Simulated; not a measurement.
Cell A: a supercell of 72 sites of AlN (wurtzite, P6₃mc) with V on an Al site (4 N at 1.97–2.02 Å), k-point mesh 3×3×2.
```
CELL_PARAMETERS angstrom
      9.39063     0.00000     0.00000
     -4.69532     8.13253     0.00000
      0.00000     0.00000    10.03608
ATOMIC_POSITIONS crystal
  Al 0.22221 0.11109 0.24963
  Al 0.10932 0.22047 0.50032
  N  0.22227 0.11120 0.44061
  N  0.11077 0.22138 0.18974
  Al 0.22219 0.11104 0.74977
  Al 0.11087 0.22175 0.99939
  N  0.22210 0.11087 0.94027
  N  0.11091 0.22204 0.69084
  Al 0.21999 0.44333 0.24814
  Al 0.10932 0.55552 0.50032
  N  0.21259 0.43963 0.43804
  N  0.11077 0.55606 0.18974
  Al 0.22209 0.44438 0.75024
  Al 0.11087 0.55578 0.99939
  N  0.22193 0.44430 0.94148
  N  0.11091 0.55553 0.69084
  Al 0.22221 0.77779 0.24963
  Al 0.11111 0.88889 0.49966
  N  0.22227 0.77773 0.44061
  N  0.11111 0.88889 0.19063
  Al 0.22219 0.77781 0.74977
  Al 0.11111 0.88889 0.99982
  N  0.22210 0.77790 0.94027
  N  0.11111 0.88889 0.69029
  Al 0.55541 0.11104 0.24966
  Al 0.44448 0.22047 0.50032
  N  0.55562 0.11114 0.44023
  N  0.44394 0.22138 0.18974
  Al 0.55582 0.11124 0.74987
  Al 0.44422 0.22175 0.99939
  N  0.55579 0.11123 0.94033
  N  0.44447 0.22204 0.69084
  Al 0.55667 0.44333 0.24814
  V  0.44444 0.55556 0.49368
  N  0.56037 0.43963 0.43804
  N  0.44444 0.55556 0.19292
  Al 0.55562 0.44438 0.75024
  Al 0.44444 0.55556 0.99997
  N  0.55570 0.44430 0.94148
  N  0.44444 0.55556 0.69486
  Al 0.55667 0.78001 0.24814
  Al 0.44448 0.89068 0.50032
  N  0.56037 0.78741 0.43804
  N  0.44394 0.88923 0.18974
  Al 0.55562 0.77791 0.75024
  Al 0.44422 0.88913 0.99939
  N  0.55570 0.77807 0.94148
  N  0.44447 0.88909 0.69084
  Al 0.88896 0.11104 0.24966
  Al 0.77778 0.22222 0.49940
  N  0.88886 0.11114 0.44023
  N  0.77778 0.22222 0.19059
  Al 0.88876 0.11124 0.74987
  Al 0.77778 0.22222 0.99984
  N  0.88877 0.11123 0.94033
  N  0.77778 0.22222 0.69023
  Al 0.88896 0.44459 0.24966
  Al 0.77953 0.55552 0.50032
  N  0.88886 0.44438 0.44023
  N  0.77862 0.55606 0.18974
  Al 0.88876 0.44418 0.74987
  Al 0.77825 0.55578 0.99939
  N  0.88877 0.44421 0.94033
  N  0.77796 0.55553 0.69084
  Al 0.88891 0.77779 0.24963
  Al 0.77953 0.89068 0.50032
  N  0.88880 0.77773 0.44061
  N  0.77862 0.88923 0.18974
  Al 0.88896 0.77781 0.74977
  Al 0.77825 0.88913 0.99939
  N  0.88913 0.77790 0.94027
  N  0.77796 0.88909 0.69084
```

Cell B: a supercell of 72 sites of AlN (wurtzite, P6₃mc) with one empty N site amid 4 Al; V off the lattice sites (4 N at 2.24–2.42 Å and 5 Al at 2.27–2.56 Å); the closest two of these centres are 1.4 Å apart, k-point mesh 3×3×2.
```
CELL_PARAMETERS angstrom
      9.39063     0.00000     0.00000
     -4.69532     8.13253     0.00000
      0.00000     0.00000    10.03608
ATOMIC_POSITIONS crystal
  Al 0.22355 0.11458 0.25517
  Al 0.10860 0.22328 0.49997
  N  0.21069 0.10407 0.44470
  N  0.11185 0.22462 0.19220
  Al 0.21571 0.10823 0.75841
  Al 0.10999 0.22396 0.00158
  N  0.21913 0.11052 0.94691
  N  0.10953 0.22058 0.69074
  Al 0.21769 0.44677 0.25112
  Al 0.11192 0.55596 0.49869
  N  0.22329 0.44492 0.44010
  N  0.10789 0.55799 0.19054
  Al 0.22336 0.44439 0.74272
  Al 0.11104 0.55632 0.00000
  N  0.21580 0.44255 0.93353
  N  0.11090 0.55602 0.68916
  Al 0.22024 0.77967 0.25152
  Al 0.11108 0.88883 0.50425
  N  0.22146 0.77844 0.44159
  N  0.10935 0.89056 0.19497
  Al 0.22230 0.77761 0.75071
  Al 0.11048 0.88944 0.00583
  N  0.22133 0.77858 0.94179
  N  0.11097 0.88896 0.69507
  Al 0.55688 0.11101 0.24571
  Al 0.41953 0.20997 0.52252
  N  0.55239 0.11650 0.44133
  N  0.44632 0.22752 0.19125
  Al 0.55487 0.10778 0.75422
  Al 0.44278 0.22040 0.99840
  N  0.55619 0.11123 0.94370
  N  0.43807 0.21532 0.70874
  Al 0.53555 0.46434 0.20492
  Al 0.46488 0.53504 0.48127
  V  0.62736 0.37257 0.37531
  N  0.42674 0.57317 0.17052
  Al 0.55585 0.44405 0.75047
  Al 0.43682 0.56310 0.98418
  N  0.55282 0.44709 0.94816
  N  0.44704 0.55289 0.68760
  Al 0.55314 0.78221 0.25112
  Al 0.44394 0.88799 0.49870
  N  0.55499 0.77663 0.44011
  N  0.44192 0.89201 0.19053
  Al 0.55552 0.77656 0.74272
  Al 0.44359 0.88887 0.99999
  N  0.55737 0.78412 0.93352
  N  0.44389 0.88901 0.68917
  Al 0.88914 0.11078 0.25148
  Al 0.77628 0.22364 0.50438
  N  0.88585 0.11407 0.44177
  N  0.78002 0.21988 0.18829
  Al 0.88847 0.11145 0.75070
  Al 0.77870 0.22121 0.99978
  N  0.88913 0.11079 0.94077
  N  0.77675 0.22317 0.69392
  Al 0.88889 0.44302 0.24571
  Al 0.78995 0.58038 0.52255
  N  0.88343 0.44753 0.44132
  N  0.77239 0.55359 0.19127
  Al 0.89214 0.44504 0.75422
  Al 0.77951 0.55714 0.99841
  N  0.88868 0.44372 0.94371
  N  0.78459 0.56184 0.70876
  Al 0.88533 0.77637 0.25516
  Al 0.77662 0.89131 0.49997
  N  0.89582 0.78921 0.44470
  N  0.77530 0.88807 0.19220
  Al 0.89170 0.78422 0.75842
  Al 0.77595 0.88993 0.00159
  N  0.88940 0.78079 0.94692
  N  0.77934 0.89038 0.69074
```

Cell C: a supercell of 72 sites of AlN (wurtzite, P6₃mc) with V off the lattice sites (6 N at 2.14–2.34 Å and 6 Al at 2.24–2.44 Å); an odd number of electrons, k-point mesh 3×3×2.
```
CELL_PARAMETERS angstrom
      9.39063     0.00000     0.00000
     -4.69532     8.13253     0.00000
      0.00000     0.00000    10.03608
ATOMIC_POSITIONS crystal
  Al 0.22220 0.11107 0.24821
  Al 0.11096 0.22215 0.49979
  N  0.22219 0.11104 0.44031
  N  0.11077 0.22205 0.19049
  Al 0.21041 0.08750 0.74039
  Al 0.10759 0.22046 0.00045
  N  0.21617 0.09901 0.93808
  N  0.11155 0.22244 0.69198
  Al 0.22220 0.44446 0.24821
  Al 0.10979 0.55687 0.49288
  N  0.22219 0.44448 0.44031
  N  0.11078 0.55589 0.19074
  Al 0.21041 0.45625 0.74039
  Al 0.11010 0.55657 0.00017
  N  0.21617 0.45049 0.93808
  N  0.10537 0.56130 0.68214
  Al 0.22315 0.77824 0.24745
  Al 0.10979 0.88625 0.49288
  N  0.22378 0.77856 0.43677
  N  0.11078 0.88822 0.19074
  Al 0.22253 0.77793 0.74914
  Al 0.11010 0.88686 0.00017
  N  0.22137 0.77735 0.93924
  N  0.10537 0.87741 0.68214
  Al 0.55574 0.11093 0.24925
  Al 0.44452 0.22215 0.49979
  N  0.55552 0.11115 0.44033
  N  0.44461 0.22205 0.19049
  Al 0.55563 0.11104 0.75047
  Al 0.44621 0.22046 0.00045
  N  0.55655 0.11012 0.94021
  N  0.44423 0.22244 0.69198
  Al 0.55559 0.44446 0.24821
  Al 0.44452 0.55570 0.49979
  N  0.55563 0.44448 0.44031
  N  0.44461 0.55589 0.19049
  Al 0.57917 0.45625 0.74039
  Al 0.44621 0.55908 0.00045
  N  0.56766 0.45049 0.93808
  N  0.44423 0.55512 0.69198
  Al 0.55574 0.77814 0.24925
  Al 0.44447 0.88890 0.49905
  N  0.55552 0.77771 0.44033
  N  0.44491 0.88912 0.18960
  Al 0.55563 0.77793 0.75047
  Al 0.44380 0.88856 0.99888
  N  0.55655 0.77976 0.94021
  N  0.44417 0.88875 0.68981
  Al 0.88853 0.11093 0.24925
  Al 0.77777 0.22220 0.49905
  N  0.88896 0.11115 0.44033
  N  0.77754 0.22175 0.18960
  Al 0.88874 0.11104 0.75047
  Al 0.77810 0.22287 0.99888
  N  0.88691 0.11012 0.94021
  N  0.77792 0.22250 0.68981
  Al 0.88843 0.44352 0.24745
  Al 0.78041 0.55687 0.49288
  N  0.88811 0.44288 0.43677
  N  0.77845 0.55589 0.19074
  Al 0.88874 0.44414 0.74914
  Al 0.77981 0.55657 0.00017
  N  0.88931 0.44530 0.93924
  N  0.78926 0.56130 0.68214
  Al 0.88843 0.77824 0.24745
  Al 0.77777 0.88890 0.49905
  N  0.88811 0.77856 0.43677
  N  0.77754 0.88912 0.18960
  Al 0.88874 0.77793 0.74914
  Al 0.77810 0.88856 0.99888
  N  0.88931 0.77735 0.93924
  N  0.77792 0.88875 0.68981
  V  0.33333 0.33333 0.83999
```

Computed with an electronic-structure code (plane waves, PAW), the program's default PAW set, cutoff 420 eV. The structures are at rest with PBE, within the held lattices; other levels are single points on them. HSE06 runs on coarser k-point meshes. Neutral cells; Fermi-Dirac smearing of at most 0.05 eV in the solids, energies taken to zero width. The lattices are those relaxed with PBE, so at other levels the solids can be strained. Larger cells are relaxed from a start prepared with the learned potential CHGNet, on a coarser mesh till forces fall under 0.03 eV/Å, which some starts already meet. No structure search was made; lower ones may exist. No Hubbard U is applied. Spin states are those reached from the starting moments, not proven ground states. No correction for cell size. A dispersion term ran beside these levels; it doesn't touch the electrons. Spin density integrated in a sphere around each atom; mean over the atoms, with the range where they differ.

Order them by size of the site moment on V (μB) (lowest first) at the level HSE06.

C (0.51), A (1.49), B (1.62)

The program is a code for electronic structure.
